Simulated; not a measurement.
Step 8 of a relaxation of a melt-quenched model of amorphous In11Ga11Zn11O47 on bcc Mo (110). It is a model cell: composition and starting density were chosen by hand.

```yaml
crystal:
  lattice:
    - [9.48245, 0.00000, 0.00000]
    - [0.00000, 8.94014, 0.00000]
    - [0.00000, 0.00000, 20.87203]
  atoms:
    - { symbol: Mo, position: [0.00169, 0.99457, 0.02335] }
    - { symbol: Mo, position: [0.15785, 0.24619, 0.00413] }
    - { symbol: Mo, position: [0.00258, 0.49793, 0.01557] }
    - { symbol: Mo, position: [0.17072, 0.74889, 0.00874] }
    - { symbol: Mo, position: [0.32947, 0.99339, 0.01088] }
    - { symbol: Mo, position: [0.50930, 0.26499, 0.01710] }
    - { symbol: Mo, position: [0.34000, 0.49900, 0.01263] }
    - { symbol: Mo, position: [0.50413, 0.74644, 0.02038] }
    - { symbol: Mo, position: [0.67324, 0.99734, 0.01335] }
    - { symbol: Mo, position: [0.83892, 0.24832, 0.01888] }
    - { symbol: Mo, position: [0.67940, 0.49960, 0.01269] }
    - { symbol: Mo, position: [0.83738, 0.75075, 0.01007] }
    - { symbol: Mo, position: [0.16904, 0.99674, 0.11827] }
    - { symbol: Mo, position: [0.00115, 0.24892, 0.12050] }
    - { symbol: Mo, position: [0.16752, 0.49682, 0.11676] }
    - { symbol: Mo, position: [0.00097, 0.74346, 0.12113] }
    - { symbol: Mo, position: [0.50067, 0.00204, 0.11749] }
    - { symbol: Mo, position: [0.33248, 0.24835, 0.11754] }
    - { symbol: Mo, position: [0.50203, 0.49826, 0.12339] }
    - { symbol: Mo, position: [0.33505, 0.74601, 0.12043] }
    - { symbol: Mo, position: [0.83531, 0.99617, 0.11999] }
    - { symbol: Mo, position: [0.67020, 0.24922, 0.12020] }
    - { symbol: Mo, position: [0.83490, 0.50026, 0.12075] }
    - { symbol: Mo, position: [0.66859, 0.74709, 0.12004] }
    - { symbol: Mo, position: [0.99876, 0.99371, 0.22396] }
    - { symbol: Mo, position: [0.16646, 0.24594, 0.22386] }
    - { symbol: Mo, position: [0.99823, 0.49388, 0.22686] }
    - { symbol: Mo, position: [0.16608, 0.74490, 0.22730] }
    - { symbol: Mo, position: [0.33171, 0.00118, 0.22488] }
    - { symbol: Mo, position: [0.49843, 0.25144, 0.22930] }
    - { symbol: Mo, position: [0.33122, 0.49339, 0.22659] }
    - { symbol: Mo, position: [0.49742, 0.74510, 0.22672] }
    - { symbol: Mo, position: [0.66432, 0.99765, 0.22518] }
    - { symbol: Mo, position: [0.83152, 0.24638, 0.22665] }
    - { symbol: Mo, position: [0.66514, 0.49535, 0.22860] }
    - { symbol: Mo, position: [0.83328, 0.74355, 0.22811] }
    - { symbol: Mo, position: [0.16028, 0.99277, 0.32955] }
    - { symbol: Mo, position: [0.00227, 0.24186, 0.33143] }
    - { symbol: Mo, position: [0.16753, 0.48861, 0.32725] }
    - { symbol: Mo, position: [0.99374, 0.74656, 0.33322] }
    - { symbol: Mo, position: [0.50029, 0.99389, 0.32339] }
    - { symbol: Mo, position: [0.33013, 0.24939, 0.33743] }
    - { symbol: Mo, position: [0.48490, 0.50104, 0.34049] }
    - { symbol: Mo, position: [0.32344, 0.74596, 0.33091] }
    - { symbol: Mo, position: [0.82301, 0.99689, 0.32663] }
    - { symbol: Mo, position: [0.67537, 0.25295, 0.34168] }
    - { symbol: Mo, position: [0.84376, 0.48991, 0.33126] }
    - { symbol: Mo, position: [0.65841, 0.74610, 0.33720] }
    - { symbol: In, position: [0.98483, 0.00564, 0.44192] }
    - { symbol: In, position: [0.14315, 0.62708, 0.73829] }
    - { symbol: In, position: [0.90167, 0.36088, 0.47404] }
    - { symbol: In, position: [0.92572, 0.34488, 0.65155] }
    - { symbol: In, position: [0.36168, 0.23552, 0.85640] }
    - { symbol: In, position: [0.78275, 0.04516, 0.59117] }
    - { symbol: In, position: [0.50427, 0.31700, 0.49241] }
    - { symbol: In, position: [0.99625, 0.97804, 0.72344] }
    - { symbol: In, position: [0.16204, 0.61076, 0.45714] }
    - { symbol: In, position: [0.65461, 0.21162, 0.73555] }
    - { symbol: In, position: [0.81104, 0.62654, 0.84301] }
    - { symbol: Ga, position: [0.17732, 0.56653, 0.88063] }
    - { symbol: Ga, position: [0.93584, 0.69143, 0.59919] }
    - { symbol: Ga, position: [0.83705, 0.98756, 0.86426] }
    - { symbol: Ga, position: [0.45333, 0.12402, 0.61531] }
    - { symbol: Ga, position: [0.26174, 0.29824, 0.70939] }
    - { symbol: Ga, position: [0.14826, 0.23285, 0.55701] }
    - { symbol: Ga, position: [0.01230, 0.28987, 0.84033] }
    - { symbol: Ga, position: [0.17705, 0.87261, 0.57065] }
    - { symbol: Ga, position: [0.68402, 0.27674, 0.87391] }
    - { symbol: Ga, position: [0.68874, 0.82712, 0.70821] }
    - { symbol: Ga, position: [0.31246, 0.99716, 0.43751] }
    - { symbol: Zn, position: [0.53336, 0.89948, 0.85534] }
    - { symbol: Zn, position: [0.18559, 0.92273, 0.84880] }
    - { symbol: Zn, position: [0.32096, 0.51139, 0.59629] }
    - { symbol: Zn, position: [0.64466, 0.97706, 0.43638] }
    - { symbol: Zn, position: [0.36793, 0.93928, 0.72869] }
    - { symbol: Zn, position: [0.67511, 0.52457, 0.61111] }
    - { symbol: Zn, position: [0.47952, 0.77686, 0.61545] }
    - { symbol: Zn, position: [0.47434, 0.70084, 0.48250] }
    - { symbol: Zn, position: [0.47120, 0.56422, 0.77041] }
    - { symbol: Zn, position: [0.51116, 0.58439, 0.91164] }
    - { symbol: Zn, position: [0.82326, 0.71370, 0.48117] }
    - { symbol: O, position: [0.27310, 0.69502, 0.54542] }
    - { symbol: O, position: [0.01907, 0.55997, 0.65941] }
    - { symbol: O, position: [0.01004, 0.06130, 0.83309] }
    - { symbol: O, position: [0.11468, 0.40635, 0.50836] }
    - { symbol: O, position: [0.83080, 0.53390, 0.54588] }
    - { symbol: O, position: [0.16927, 0.04083, 0.51403] }
    - { symbol: O, position: [0.83635, 0.82047, 0.76696] }
    - { symbol: O, position: [0.50254, 0.75329, 0.71244] }
    - { symbol: O, position: [0.36929, 0.00525, 0.82199] }
    - { symbol: O, position: [0.59064, 0.68828, 0.83677] }
    - { symbol: O, position: [0.36012, 0.20772, 0.42964] }
    - { symbol: O, position: [0.69158, 0.29516, 0.43502] }
    - { symbol: O, position: [0.12721, 0.22611, 0.65284] }
    - { symbol: O, position: [0.65582, 0.72249, 0.42842] }
    - { symbol: O, position: [0.34516, 0.28720, 0.57137] }
    - { symbol: O, position: [0.85720, 0.13533, 0.69188] }
    - { symbol: O, position: [0.82859, 0.32096, 0.81364] }
    - { symbol: O, position: [0.79751, 0.94706, 0.50010] }
    - { symbol: O, position: [0.83645, 0.80831, 0.91158] }
    - { symbol: O, position: [0.46715, 0.92419, 0.48472] }
    - { symbol: O, position: [0.51311, 0.59101, 0.56771] }
    - { symbol: O, position: [0.16214, 0.76805, 0.91406] }
    - { symbol: O, position: [0.72010, 0.40531, 0.68242] }
    - { symbol: O, position: [0.29460, 0.62452, 0.81176] }
    - { symbol: O, position: [0.01762, 0.55380, 0.82170] }
    - { symbol: O, position: [0.53508, 0.34937, 0.80492] }
    - { symbol: O, position: [0.33046, 0.45095, 0.91448] }
    - { symbol: O, position: [0.31316, 0.49527, 0.69072] }
    - { symbol: O, position: [0.41816, 0.17313, 0.70319] }
    - { symbol: O, position: [0.62340, 0.00728, 0.66669] }
    - { symbol: O, position: [0.71220, 0.47095, 0.91497] }
    - { symbol: O, position: [0.06088, 0.36914, 0.92449] }
    - { symbol: O, position: [0.92380, 0.58783, 0.41082] }
    - { symbol: O, position: [0.18691, 0.29373, 0.79380] }
    - { symbol: O, position: [0.52629, 0.22357, 0.92579] }
    - { symbol: O, position: [0.24542, 0.11814, 0.93588] }
    - { symbol: O, position: [0.02307, 0.87969, 0.62874] }
    - { symbol: O, position: [0.60485, 0.18795, 0.56549] }
    - { symbol: O, position: [0.75083, 0.75176, 0.62820] }
    - { symbol: O, position: [0.34434, 0.94306, 0.62089] }
    - { symbol: O, position: [0.17233, 0.86239, 0.75045] }
    - { symbol: O, position: [0.93025, 0.21895, 0.56159] }
    - { symbol: O, position: [0.01939, 0.75636, 0.51645] }
    - { symbol: O, position: [0.46013, 0.50742, 0.43395] }
    - { symbol: O, position: [0.67189, 0.05838, 0.82316] }
    - { symbol: O, position: [0.50810, 0.91651, 0.95317] }
    - { symbol: O, position: [0.79183, 0.12702, 0.93492] }
```

Calculation: PBE, scalar-relativistic without spin-orbit coupling (plane waves to 420 eV, PAW). Sampling: a 2×2×1 Γ-centred mesh; Fermi-Dirac width 0.1 eV; no spin polarisation.

Task: What forces act on the atoms?

Result: 
```csv
atom,Fx,Fy,Fz
Mo1,-0.01,-0.04,0.04
Mo2,0.06,-0.06,-0.04
Mo3,0.11,0.03,-0.03
Mo4,-0.07,0.00,-0.02
Mo5,0.00,0.05,-0.08
Mo6,0.01,-0.10,-0.09
Mo7,-0.05,-0.06,0.01
Mo8,0.05,0.00,0.01
Mo9,0.00,-0.11,0.07
Mo10,-0.02,-0.11,-0.14
Mo11,0.00,0.09,-0.02
Mo12,-0.01,0.06,-0.06
Mo13,-0.03,-0.02,-0.01
Mo14,0.02,0.02,-0.03
Mo15,0.00,-0.01,-0.04
Mo16,-0.01,-0.02,-0.02
Mo17,0.01,-0.01,0.12
Mo18,0.00,-0.01,0.00
Mo19,0.02,0.00,-0.08
Mo20,-0.03,0.02,-0.03
Mo21,-0.04,0.02,-0.10
Mo22,-0.02,0.02,-0.04
Mo23,-0.05,-0.03,-0.04
Mo24,-0.05,0.01,-0.04
Mo25,0.00,0.04,0.10
Mo26,0.04,-0.06,-0.03
Mo27,0.00,0.05,0.06
Mo28,0.09,-0.01,-0.10
Mo29,0.04,-0.04,0.02
Mo30,0.00,-0.01,0.02
Mo31,-0.01,0.05,0.07
Mo32,0.05,-0.02,-0.01
Mo33,-0.01,0.01,-0.03
Mo34,-0.03,-0.01,-0.01
Mo35,0.03,-0.02,0.10
Mo36,0.00,0.02,-0.03
Mo37,-0.01,-0.02,-0.06
Mo38,-0.18,0.09,0.22
Mo39,0.04,-0.06,0.07
Mo40,-0.17,0.10,0.08
Mo41,-0.04,0.05,-0.01
Mo42,-0.03,0.02,-0.03
Mo43,0.05,-0.02,-0.07
Mo44,-0.21,0.02,0.14
Mo45,0.10,-0.08,-0.07
Mo46,-0.10,-0.10,0.03
Mo47,0.02,-0.15,0.06
Mo48,-0.07,0.05,-0.05
In49,-0.01,0.05,0.01
In50,0.04,0.01,-0.01
In51,0.14,-0.21,-0.06
In52,0.01,0.00,-0.01
In53,0.01,0.01,0.04
In54,0.01,0.03,0.05
In55,0.01,0.02,0.02
In56,-0.03,0.00,0.05
In57,0.16,0.02,0.04
In58,0.02,0.02,-0.01
In59,-0.02,-0.04,0.00
Ga60,0.00,0.09,-0.02
Ga61,-0.03,-0.02,0.01
Ga62,-0.03,-0.04,0.00
Ga63,0.01,-0.03,-0.03
Ga64,0.01,0.00,-0.01
Ga65,-0.02,0.02,0.02
Ga66,-0.03,0.01,-0.03
Ga67,-0.01,0.01,-0.01
Ga68,-0.08,-0.03,-0.01
Ga69,0.00,0.00,-0.04
Ga70,0.05,-0.01,-0.01
Zn71,0.02,0.00,0.02
Zn72,0.03,0.03,0.04
Zn73,-0.01,-0.04,-0.07
Zn74,0.01,0.02,-0.05
Zn75,0.01,0.01,-0.06
Zn76,0.09,0.00,-0.07
Zn77,-0.09,-0.11,-0.04
Zn78,0.01,-0.01,-0.02
Zn79,0.00,0.00,-0.04
Zn80,-0.02,-0.05,-0.02
Zn81,0.06,-0.07,-0.01
O82,0.06,0.04,0.08
O83,-0.01,0.03,0.00
O84,-0.02,-0.02,-0.01
O85,0.07,0.09,0.10
O86,0.04,0.06,-0.10
O87,-0.03,0.01,0.01
O88,0.00,0.02,0.01
O89,-0.01,0.01,0.02
O90,0.02,-0.01,-0.03
O91,0.02,0.01,0.02
O92,0.01,-0.01,-0.01
O93,-0.11,-0.01,-0.06
O94,0.00,0.03,-0.02
O95,0.01,-0.05,0.08
O96,0.00,0.00,0.00
O97,0.01,0.03,-0.01
O98,0.02,0.03,0.00
O99,0.06,0.01,-0.01
O100,0.01,-0.03,0.03
O101,-0.05,0.00,0.01
O102,0.02,-0.07,0.02
O103,0.01,0.00,0.06
O104,-0.02,0.00,-0.02
O105,0.02,-0.05,0.01
O106,0.02,-0.04,0.02
O107,0.00,0.01,-0.03
O108,0.02,0.04,0.05
O109,-0.01,0.02,0.01
O110,0.01,0.00,0.00
O111,0.03,-0.01,0.00
O112,-0.01,-0.02,0.08
O113,-0.04,-0.01,0.10
O114,-0.01,0.50,-0.18
O115,0.00,-0.03,0.01
O116,-0.01,0.04,0.13
O117,-0.03,-0.01,0.07
O118,-0.02,0.03,-0.01
O119,0.01,-0.02,0.00
O120,0.01,-0.02,0.00
O121,0.00,0.03,0.04
O122,0.00,0.00,0.01
O123,0.01,0.01,-0.02
O124,0.03,-0.03,0.00
O125,0.01,-0.02,0.00
O126,0.01,0.01,0.00
O127,-0.06,0.01,0.07
O128,0.12,0.08,0.00
```
(forces in eV/Å)
